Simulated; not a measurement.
**Effect of tensor shear ε_xy = +0.57 % on CdSe**

The parent structure is CdSe in the zinc blende structure (space group F-43m, No. 216; a = 6.0816 Å). Axes: x, y, z lie along the cube axes.

Modification: a pure shear with ε_xy = ε_yx = 0.0057; the atoms relax in the strained cell.

The values are results of PBEsol (PAW, no spin-orbit coupling), not measurements. Γ-centred 9×9×9 mesh, Fermi–Dirac width 0.05 eV.

| quantity | base | changed | shift |
|---|---|---|---|
| space group | F-43m (No. 216) | Imm2 (No. 44) | – |
| shortest interatomic distance | 2.633 Å | 2.632 Å | -0.0019 Å |
| energy relative to the base (free energy F) | 0 meV/atom | +0.3 meV/atom | +0.3 meV/atom |
| pressure (mean of the normal stresses, compression positive) | 0.0 kbar | 0.0 kbar | 0.0 kbar |
| band gap (direct, at Γ) | 0.48 eV | 0.46 eV | -0.025 eV |
| stress (xx, yy, zz, yz, xz, xy; compression positive) | – | (0.00, 0.00, 0.00, 0.00, 0.00, -0.27) GPa | – |

Final structure:

```
CELL_PARAMETERS angstrom
      0.01733     3.04079     3.04079
      3.04079     0.01733     3.04079
      3.05812     3.05812     0.00000
ATOMIC_POSITIONS crystal
  Cd 0.00115 0.00115 0.99885
  Se 0.24885 0.24885 0.25115
```

Whether these cells are dynamically stable was not tested.
